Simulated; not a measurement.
The starting structures come from a database of crystals and need not be the phases stable at ambient conditions.

Evanescent states of TiTl2F6 (P-3m1, not sure to be the ambient phase, 9 atoms a cell, 18.4 Å³ an atom, -4 GPa at this level) along the normal of (111)

The numbers are results of r2SCAN (plane waves, PAW), not measurements.

The gap is the functional's own, uncorrected, and κ follows it; spin-orbit coupling is left out. Mid-gap values are interpolated between the computed energies.

Energies count from the valence-band top; κ is the least over a 4×4 mesh across the current.

```tsv
E (eV)	κ (1/Å)	where
0.11	0.156	off Γ
0.33	0.254	off Γ
0.55	0.312	off Γ
0.77	0.354	off Γ
0.99	0.387	off Γ
1.21	0.408	off Γ
1.43	0.424	off Γ
1.65	0.436	off Γ
1.87	0.445	off Γ
2.09	0.452	off Γ
2.31	0.453	off Γ
2.53	0.451	off Γ
2.75	0.446	off Γ
2.97	0.440	off Γ
3.19	0.431	off Γ
3.41	0.420	off Γ
3.63	0.406	off Γ
3.85	0.389	off Γ
4.07	0.367	off Γ
4.29	0.340	off Γ
4.51	0.298	off Γ
```

Problem. How thick must the barrier be to attenuate the transmission by 10^6 when the electrodes' Fermi level lies at 2.53 eV, and what attenuation does that film give at 0.33 eV?

Solution. d = 6 ln 10 / (2 × 0.451) = 15.3 Å. At 0.33 eV it gives 6 × 0.254/0.451 = 3.4 decades.
